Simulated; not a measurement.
## Zinc-blende MgSe (model structure): properties by level of theory

```csv
level (code),lattice parameter a (Å),formation enthalpy (eV/atom)
PBE-D3(BJ),5.912,[?]
PBE-D4,5.926,-1.265
rVV10,[?],-1.269
r²SCAN,[?],-1.468
r²SCAN+rVV10,5.926,[?]
```

Q: Fill in the missing entries.

A: 
- PBE-D3(BJ), formation enthalpy (eV/atom): -1.226
- rVV10, lattice parameter a (Å): 5.990
- r²SCAN, lattice parameter a (Å): 5.947
- r²SCAN+rVV10, formation enthalpy (eV/atom): -1.449

Caveats: a distance lies near a switch of the dispersion term, which can move the cell (PBE-D4). The program's density-functional and Hartree–Fock values are scalar-relativistic unless marked +SOC, with PAW data made under PBE.

A model structure was made by putting elements into a prototype or built by hand; it is no filed structure, need not be a known phase, and can be a saddle point held by its symmetry.
